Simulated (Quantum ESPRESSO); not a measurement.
Output of a Quantum ESPRESSO run (abridged):

```
     G-vector sticks info
     --------------------
     sticks:   dense  smooth     PW     G-vecs:    dense   smooth      PW
     Sum        1189     949    343                18621    13335    2915

     bravais-lattice index     =            7
     lattice parameter (alat)  =      11.5107  a.u.
     unit-cell volume          =     390.4488 (a.u.)^3
     number of atoms/cell      =            2
     number of atomic types    =            2
     number of electrons       =        18.00
     number of Kohn-Sham states=           13
     kinetic-energy cutoff     =      40.0000  Ry
     charge density cutoff     =     200.0000  Ry
     scf convergence threshold =      1.0E-09
     mixing beta               =       0.5000
     number of iterations used =            8  plain     mixing
     Exchange-correlation= SLA  PW   PSX  PSC
                           (   1   4  10   8   0   0   0)

     crystal axes: (cart. coord. in units of alat)
               a(1) = (   0.500000  -0.500000   0.256010 )
               a(2) = (   0.500000   0.500000   0.256010 )
               a(3) = (  -0.500000  -0.500000   0.256010 )

     reciprocal axes: (cart. coord. in units 2 pi/alat)
               b(1) = (  1.000000 -1.000000  0.000000 )
               b(2) = (  0.000000  1.000000  1.953050 )
               b(3) = ( -1.000000  0.000000  1.953050 )

     ./hg_pbesol_v1.uspp.F.UPF
     Pseudo is Ultrasoft + core correction, Zval = 12.0
     Using radial grid of  985 points,  6 beta functions with:
     Q(r) pseudized with  8 coefficients,  rinner =    2.000   2.000   2.000
                                                       2.000   2.000

     ./te_pbesol_v1.uspp.F.UPF
     Pseudo is Ultrasoft + core correction, Zval =  6.0
     Using radial grid of  891 points,  5 beta functions with:
     Q(r) pseudized with  6 coefficients,  rinner =    1.800   1.800   1.800
                                                       1.800   1.800

     atomic species   valence    mass     pseudopotential
     Hg               12.00   200.59200     Hg( 1.00)
     Te                6.00   127.60000     Te( 1.00)

      8 Sym. Ops. (no inversion) found

   Cartesian axes

     site n.     atom                  positions (alat units)
         1        Hg     tau(   1) = (   0.0000000   0.5000000   0.1280049  )
         2        Te     tau(   2) = (   0.0000000   0.0000000   0.0000000  )

     number of k points=   102  Gaussian smearing, width (Ry)=  0.0200

     Number of k-points >= 100: set verbosity='high' to print them.

     Dense  grid:    18621 G-vectors     FFT dimensions: (  40,  40,  40)

     Smooth grid:    13335 G-vectors     FFT dimensions: (  36,  36,  36)

     Initial potential from superposition of free atoms

     starting charge      17.9997, renormalised to      18.0000

     Self-consistent Calculation

     iteration #  1     ecut=    40.00 Ry     beta= 0.50
     Davidson diagonalization with overlap
     ethr =  1.00E-02,  avg # of iterations =  4.4

     Threshold (ethr) on eigenvalues was too large:
     Diagonalizing with lowered threshold

     Davidson diagonalization with overlap
     ethr =  2.33E-04,  avg # of iterations =  2.3

     total energy              =    -133.94067840 Ry
     estimated scf accuracy    <       0.04323365 Ry

     iteration #  2     ecut=    40.00 Ry     beta= 0.50
     Davidson diagonalization with overlap
     ethr =  2.40E-04,  avg # of iterations =  2.0

     total energy              =    -133.95257607 Ry
     estimated scf accuracy    <       0.01883141 Ry

     iteration #  3     ecut=    40.00 Ry     beta= 0.50
     Davidson diagonalization with overlap
     ethr =  1.05E-04,  avg # of iterations =  2.1

     total energy              =    -133.95580108 Ry
     estimated scf accuracy    <       0.00061039 Ry

   [... 5 blocks of this kind left out ...]

     iteration #  9     ecut=    40.00 Ry     beta= 0.50
     Davidson diagonalization with overlap
     ethr =  1.40E-10,  avg # of iterations =  2.0

     total energy              =    -133.95591148 Ry
     estimated scf accuracy    <          1.7E-09 Ry

     iteration # 10     ecut=    40.00 Ry     beta= 0.50
     Davidson diagonalization with overlap
     ethr =  9.36E-12,  avg # of iterations =  3.2

     End of self-consistent calculation

     Number of k-points >= 100: set verbosity='high' to print the bands.

     the Fermi energy is     7.7904 ev

!    total energy              =    -133.95591148 Ry
     estimated scf accuracy    <          3.3E-11 Ry
     smearing contrib. (-TS)   =      -0.00294963 Ry
     internal energy E=F+TS    =    -133.95296184 Ry

     The total energy is F=E-TS. E is the sum of the following terms:
     one-electron contribution =     -20.89117302 Ry
     hartree contribution      =      24.31506455 Ry
     xc contribution           =     -52.99362278 Ry
     ewald contribution        =     -84.38323059 Ry

     convergence has been achieved in  10 iterations

     Forces acting on atoms (cartesian axes, Ry/au):

     atom    1 type  1   force =     0.00000000    0.00000000   -0.00000000
     atom    2 type  2   force =    -0.00000000    0.00000000    0.00000000

     Total force =     0.000000     Total SCF correction =     0.000000

          total   stress  (Ry/bohr**3)                   (kbar)     P=      -33.08
  -0.00031226   0.00000000  -0.00000000          -45.93        0.00       -0.00
   0.00000000  -0.00031226   0.00000000            0.00      -45.93        0.00
  -0.00000000   0.00000000  -0.00005019           -0.00        0.00       -7.38

   JOB DONE.
```

Task: Reconstruct the input of this run.

Result: Other spellings and defaults could give the same log, and not every line can be read from it. The input that was run (DFT, PBEsol, plane waves, GBRV 1.5 ultrasoft (PBESOL) pseudopotentials):

```fortran
&CONTROL
  calculation = 'scf'
  prefix = 'HgTe'
  outdir = './tmp/'
  pseudo_dir = './'
  tprnfor = .true.
  tstress = .true.
/
&SYSTEM
  ibrav = 7
  celldm(1) = 11.5107186676
  celldm(3) = 0.512019779321
  nat = 2
  ntyp = 2
  ecutwfc = 40
  ecutrho = 200
  occupations = 'smearing'
  smearing = 'gaussian'
  degauss = 0.019992
/
&ELECTRONS
  conv_thr = 1.0d-9
  mixing_beta = 0.5
/
ATOMIC_SPECIES
Hg   200.5920  hg_pbesol_v1.uspp.F.UPF
Te   127.6000  te_pbesol_v1.uspp.F.UPF
ATOMIC_POSITIONS {alat}
Hg    0.0000000000    0.5000000000    0.1280049448
Te    0.0000000000    0.0000000000    0.0000000000
K_POINTS {automatic}
10 10 10  0 0 0
```

The cell is a tetragonal, β-tin-type form of HgTe (space group I-4m2), not the zincblende phase found at ambient conditions. It comes from a database of computed structures (which also holds hypothetical and non-ambient phases and stackings), without a prior relaxation at this level. With a pressure of about -3 GPa the cell is away from its equilibrium volume at this level. The run gives no clean gap (levels at the Fermi energy touch, overlap or are partly filled at this smearing), which alone does not show that the compound is a metal.
